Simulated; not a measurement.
Sc on the 1x1 (0001) surface of hexagonal WC (cut with top plane W), one in a 2x2 cell, energies for each (29.6 Å²). Energies are against an atom of hcp Sc, without zero-point or thermal terms; each row is named by its start.

Host crystal: hexagonal WC, a metal or without a clear band gap (PBE).

Level of theory: PBE (plane waves to 420 eV, PAW).

Slab: 29 atoms, 8.4 Å thick at the start under the adsorbate (thin: gaps and levels are the slab's own); k 6x6x1, smearing 0.1 eV, dipole-corrected; 12 atoms held, the rest relaxed; each run with such symmetry as its start has; no spin, no spin-orbit, no U, no dispersion correction.

A negative adsorption energy means that the adsorbate is more stable on the surface than in its reference. Starts that drift may end in the same place. Heights count from the host atoms within 0.3 Å of the top one.

```json
[
 {"starting site": "top W", "E_ads (eV)": "[?]", "height (Å)": "[?]", "nearest host atom (Å)": "W 2.45", "bonded to": "1 W", "Δ work function (eV)": "-2.23", "lateral drift (Å)": "0.0"},
 {"starting site": "over C at depth 1.4 Å", "E_ads (eV)": "0.39", "height (Å)": "2.22", "nearest host atom (Å)": "W 2.81", "bonded to": "3 W", "Δ work function (eV)": "-2.74", "lateral drift (Å)": "0.0"},
 {"starting site": "hollow W-W-W", "E_ads (eV)": "0.29", "height (Å)": "2.19", "nearest host atom (Å)": "W 2.79", "bonded to": "3 W", "Δ work function (eV)": "-2.71", "lateral drift (Å)": "0.0"},
 {"starting site": "bridge W-W (span 2.9 Å)", "E_ads (eV)": "0.29", "height (Å)": "2.19", "nearest host atom (Å)": "W 2.79", "bonded to": "3 W", "Δ work function (eV)": "-2.71", "lateral drift (Å)": "0.8"}
]
```

Question: Complete the blanks.

Answer: 
- top W, E_ads (eV): 0.82
- top W, height (Å): 2.37
